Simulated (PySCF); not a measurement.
PySCF 2.14.0, TPSSH/def2-svp, df: Al(Cl)3(NH3) (N.[Cl][Al]([Cl])[Cl]), 8 atoms. The geometry is a generated start, not checked to be a minimum at this level.

```json
{
 "task": "energy",
 "method": "tpssh",
 "basis": "def2-svp",
 "two_electron_scheme": "density fitting",
 "mol.max_memory": "3000 MB",
 "mf.max_cycle": "100",
 "mf.init_guess": "minao (default)",
 "mf.DIIS": "CDIIS (default)",
 "mf.diis_space": "8 (default)",
 "mf.conv_tol": "1e-09 (default)",
 "mf.grids.level": "3 (default)",
 "basis_functions": "101",
 "grid_points": "119152"
}
```

```xyz
8

Al    -0.0541     0.7382     0.8056
Cl     1.9507     1.1641     0.9633
Cl    -0.8945    -0.4432     2.2595
Cl    -1.2566     2.1238    -0.1108
N      0.0497    -0.7145    -0.7792
H     -0.6441    -0.5155    -1.4965
H     -0.1200    -1.6533    -0.4268
H      0.9688    -0.6995    -1.2152
```

One run each on 2 threads, 1 BLAS thread. Values of level_shift (Hartree) tried: 0 (default), 0.1, 0.3, 1.

### Question
Which value of level_shift (Hartree) needs the fewest Fock builds, and what happens away from it?

### Answer
Fewest Fock builds, within one of each other: 0 (default) with 11, 0.1 with 11. The count rises to 27 at 1. All converge to one solution.

```
level_shift (Hartree)  Fock builds            end
---------------------  -----------  -------------
0 (default)                     11  same solution
0.1                             11  same solution
0.3                             13  same solution
1                               27  same solution
```
